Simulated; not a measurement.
Relaxation of the atoms of a (001) slab of TiO2 (cut from a parent of space group no. 141; 12 atoms in the cell) at several settings

```xyz
12
Lattice="3.7825 0.0000 0.0000 0.0000 3.7825 0.0000 0.0000 0.0000 19.2030" Properties=species:S:1:pos:R:3 pbc="T T T"
Ti    -0.0362     0.0049    14.1310
Ti    -0.0085     1.8731     6.9863
Ti     1.8531     1.8998     9.4129
Ti     1.8848    -0.0066    11.8373
O      0.0304     1.8821     9.0158
O     -0.0084     0.0408     6.5778
O      1.9101     1.9265     7.4109
O      0.0117     1.8430     4.9801
O      1.8869     0.0085    13.7740
O      1.9098     1.8729    11.4075
O      0.0139    -0.0223    12.2100
O      1.9001     0.0251     9.8098
```

Base: LDA (PW92), PAW files made with PBE run with an electronic-structure code. Its settings: kpoints.mp_grid.grid = 4 4 1; hamiltonian.xc = lda; hamiltonian.pseudopotentials = {kind: paw} (the program's default PAW files); scf.occupations.method = gaussian; scf.occupations.width = 0.0037 Ry; efield.axis = 3; efield.dipole_correction = true.

Each line gives the change from the base single point and the result:

- relax: default → atoms: largest force (vector length) 0.009 eV/Å; relaxation steps 20; free energy against the base single point -242.8 meV/atom.
- atoms moved at random; relax: default → atoms; relax.f_tol: default → 0.005 eV/Å: largest force (vector length) 0.003 eV/Å; relaxation steps 19; free energy against the base single point -242.8 meV/atom.
- atoms moved at random; relax: default → atoms; relax.f_tol: default → 0.03 eV/Å: largest force (vector length) 0.035 eV/Å; relaxation steps 16; free energy against the base single point -242.8 meV/atom.

The starting cell comes from a database of computed structures (which also holds hypothetical and non-ambient phases and stackings), without a prior relaxation at this level. The slab is cut from that crystal, and its faces are unrelaxed. The two faces differ: the lower one ends in O atoms bound to a single Ti, the upper one in Ti atoms that lack O neighbours. This is not the usual symmetric (001) termination of anatase, and the slab has no gap on this mesh, before or after relaxation. Its atoms were displaced at random. Spin polarisation is off, so a magnetic state, if there is one, cannot be reached. In the base run, forces exceed 1 eV/Å. Without a gap this mesh is coarse (it stands for a supercell whose shortest in-plane vector is 15 Å).

Keys are those of the program.
